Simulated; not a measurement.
# What tensor shear ε_xz = −0.82 % does to HgS

Base system: HgS (space group P3_221, No. 154; a = 4.467 Å, c = 9.759 Å; made of chains). Axes: x lies along a and z along c of the hexagonal cell.

Perturbation: tensor shear ε_xz = −0.82 % (engineering shear γ = -0.0164), atoms relaxed at fixed cell.

Method: DFT with PBE, PAW potentials and a 420 eV plane-wave cutoff, scalar-relativistic without spin-orbit coupling, earlier PAW set. k-mesh 9×9×4 (Γ-centred); smearing 0.05 eV (Fermi–Dirac).

- Volume per atom: 28.10 Å³ (base 28.10 Å³)
- Shortest interatomic distance: 2.370 Å (base 2.373 Å)
- Energy relative to the base (free energy F): +0.2 meV/atom
- Band gap: 1.83 eV (base 1.83 eV)
- Gap character: indirect, Γ–X (67 % along) → Γ
- Smallest direct gap: 1.86 eV (base 1.87 eV)
- Valley order (the lowest conduction-band minima on the path, energy above the VBM, named in the base's zone): Γ 1.83 eV; M (1/2, 0, 0) 2.37 eV; M (0, 1/2, 0) 2.38 eV; M (1/2, 1/2, 0) 2.38 eV
- Largest internal atomic displacement: 0.023 Å
- Stress (xx, yy, zz, yz, xz, xy; compression positive): (0.01, 0.00, 0.02, 0.00, 0.14, -0.05) GPa

With Hg present, leaving out spin-orbit coupling can change the band edges. The cells carry an imposed strain or load. Stability against distortions was not tested. No dispersion term is included, though the crystal is made of layers, chains or molecules, so its spacings can come out too wide. k-point labels follow each cell's own Brillouin zone.
